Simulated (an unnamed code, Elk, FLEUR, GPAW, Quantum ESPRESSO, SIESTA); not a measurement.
# Code comparison for FePt (P4/mmm, 2 atoms in the cell)

Self-consistent single point, at a second geometry (lattice scaled by 0.98). First geometry:

```
FePt
1.0
    2.68708     0.00000     0.00000
    0.00000     2.68708     0.00000
    0.00000     0.00000     3.68130
Fe Pt
1 1
Direct
  0.00000   0.00000   0.00000
  0.50000   0.50000   0.50000
```
Moments meant for the start (each program seeds them in its own way; μB, in the order of the atoms Fe Pt): 4.0 1.0.

Shared settings, as the unnamed code writes them: kpoints.mp_grid.grid = 12 12 9; scf.occupations.method = gaussian; scf.occupations.width = 0.0073 Ry. Potentials and cutoffs stand in the table.

| code | model | ΔF from the first geometry (meV/atom) | pressure (GPa) | size of the net moment (μB/atom) | cutoff |
|---|---|---|---|---|---|
| Quantum ESPRESSO | PBE, GBRV 1.5 ultrasoft (PBE) pseudopotentials | 104.0 | 30.68 | 1.56 | 50 Ry |
| GPAW | PBE, GPAW PAW datasets PBE (gpaw-data 1.0.1) | 18.1 | 12.29 | 0.00 | 800 eV |
| FLEUR | PBE, all-electron FLAPW (FLEUR), scalar-relativistic valence | – | – | 1.54 | Kmax 4.3 1/bohr |
| unnamed code | PBE, default PAW files | 103.0 | 30.53 | 1.54 | 30.9 Ry |
| Elk | PBE, all-electron FP-LAPW, Elk's shipped species files, APW+lo basis with extra local orbitals | – | – | 1.53 | rgkmax 8 |
| SIESTA | GGA PBE, numerical atomic orbitals DZP, PseudoDojo PBE standard norm-conserving potentials (rewritten from UPF to PSML) | 90.9 | 28.32 | 1.61 | grid 300 Ry |

A dash marks a value that a program does not give, or that is left out as unsure.

The net moments differ, which can mean other magnetic states; other values may part for that reason too.

On the unnamed code's run: spin-orbit coupling is off. The magnetic order is the one reached from the typed start; others were not searched systematically.

The spread over the programs that give each value: ΔF from the first geometry within 85.9 meV/atom; pressure within 18.39 GPa; size of the net moment within 1.61 μB/atom.

SIESTA uses small atom-centred bases, whose incompleteness enters pressures, forces and empty levels differently from a plane-wave cutoff. FLEUR and Elk treat all electrons, but the usual bases taken here (sphere radii, linearisation, local orbitals, empty states) were not tested for convergence, so the values are no reference for the others. The unnamed code's pressure is given at a fixed set of plane waves, as the other plane-wave codes print theirs; with its correction for the finite basis it is 30.63 GPa. In the pressure, GPAW (by 18.24) and SIESTA (by 2.21) lie more than 1 GPa from the median of the plane-wave programs.

The starting cell comes from a database of computed structures (which also holds hypothetical and non-ambient phases and stackings), without a prior relaxation at this level. Its lattice was rescaled by a random factor within 2.5 % of one. For this run, on top of that: lattice scaled by 0.98.

Keys are those of the unnamed code.
